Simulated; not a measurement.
# A short convergence ladder for HgTe (C2, 6 atoms in the cell)

```xyz
6
Lattice="4.6489 0.0000 0.0000 -2.3245 4.0261 0.0000 0.0000 0.0000 10.3768" Properties=species:S:1:pos:R:3 pbc="T T T"
Hg     1.6000     2.7712     0.0000
Hg     1.4990     0.0000     6.9179
Hg    -0.7245     1.2549     3.4589
Te     1.1941     2.0683     5.1884
Te     2.2607     0.0000     1.7295
Te    -1.1303     1.9578     8.6473
```

Base method: LDA (PW92), default PAW files made with PBE (plane waves).

Base settings: basis.ecutwfc = 420 eV; kpoints.mp_grid.grid = 5 5 2; hamiltonian.xc = lda; hamiltonian.pseudopotentials = {kind: paw} (the program's default PAW files); scf.occupations.method = fermi_dirac; scf.occupations.width = 0.02 eV.

**The width of Fermi-Dirac smearing**

The mesh stays at the base's, so the ladder's end is converged at best in this setting alone.

Only quantities that move along the ladder and can be compared are tabulated.

| scf.occupations.width | free energy less the last step's (meV/atom) | pressure (GPa) | largest difference of a force vector from the last step's (eV/Å) |
|---|---|---|---|
| 1 eV | -634.03 | 0.96 | 0.923 |
| 0.5 eV | -97.39 | -1.90 | 0.347 |
| 0.2 eV | -3.49 | -2.80 | 0.029 |
| 0.1 eV | 0.00 | -2.85 | 0.000 |

Widest scf.occupations.width that holds the free energy within 5 meV/atom: not settled: the last two steps still differ by 3.5 meV/atom, over half the tolerance, so the ladder does not show it.

Widest scf.occupations.width that holds the pressure within 0.2 GPa of the last step, with all finer ones: 0.2 eV; the step before is off by 0.94 GPa.

Widest scf.occupations.width that holds the forces within 0.02 eV/Å: not settled: the last two steps still differ by 0.029 eV/Å, over half the tolerance, so the ladder does not show it.

On the base run: the starting cell comes from a database of computed structures (which also holds hypothetical and non-ambient phases and stackings), without a prior relaxation at this level. Its lattice was rescaled by up to half a per cent. One atom was moved a little off its site on purpose. The program's pressure includes its estimate of the finite-basis (Pulay) stress.

Keys are those of the program.
